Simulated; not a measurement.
The reference is Rh in the fcc (Cu type) structure (space group Fm-3m, No. 225; a = 3.8322 Å; relaxed with 0.1 eV smearing). Axes: x, y, z lie along the cube axes.

(Cell as relaxed with PBE.)

Levels (PAW, earlier PAW set): PBE (420 eV, no spin-orbit coupling); r2SCAN (500 eV, no SOC).

Each level relaxes its own structure.

```
base                      PBE    r2SCAN
-------------------  --------  --------
volume per atom      14.07 Å³  13.74 Å³
lattice parameter a   3.832 Å   3.802 Å
band gap                 zero      zero
```

Perturbation: tensile biaxial strain of 1.14 % in the plane normal to [001], as in epitaxy on a mismatched substrate; the out-of-plane cell vector and the atoms relax.

```csv
quantity,PBE,r2SCAN
out-of-plane strain,-1.00 %,(withheld)
mean in-plane stress (compression positive),-4.6 GPa,(withheld)
```

Q: Predict the r2SCAN column.

A: 
- out-of-plane strain, r2SCAN: -1.02 %
- mean in-plane stress (compression positive), r2SCAN: -5.0 GPa

PBE's in-plane stress lies 0.4 GPa above r2SCAN's. Neither level is exact; r2SCAN is the comparison here, not a measurement.

Whether these cells are dynamically stable was not tested. The final runs are not spin-polarised.
